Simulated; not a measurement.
The starting structures come from a database of crystals and need not be the phases stable at ambient conditions.

# Evanescent states of CaCrO4 (I4_1/amd, not sure to be the ambient phase, 12 atoms a cell, 13.7 Å³ an atom, -2 GPa at this level) along the normal of (001)

The numbers are results of PBEsol (plane waves, PAW), not measurements.

No gap correction and no spin-orbit coupling.

Energies count from the valence-band top; κ is the least over a 4×4 mesh across the current.

```
E (eV)  κ (1/Å)  where
------  -------  -----
0.06      0.353      Γ
0.18      0.383      Γ
0.30      0.402      Γ
0.42      0.417      Γ
0.54          ?      Γ
0.66          ?      Γ
0.78          ?      Γ
0.90          ?      Γ
1.02          ?      Γ
1.14          ?      Γ
1.26          ?      Γ
1.38          ?      Γ
1.50          ?      Γ
1.62          ?      Γ
1.74          ?      Γ
1.86      0.317      Γ
1.98      0.275      Γ
2.10      0.216      Γ
2.22      0.117      Γ
```

Q: Some entries are withheld; supply them.

A: 
- 0.54, κ (1/Å): 0.427
- 0.66, κ (1/Å): 0.434
- 0.78, κ (1/Å): 0.437
- 0.90, κ (1/Å): 0.438
- 1.02, κ (1/Å): 0.435
- 1.14, κ (1/Å): 0.430
- 1.26, κ (1/Å): 0.421
- 1.38, κ (1/Å): 0.409
- 1.50, κ (1/Å): 0.394
- 1.62, κ (1/Å): 0.374
- 1.74, κ (1/Å): 0.349
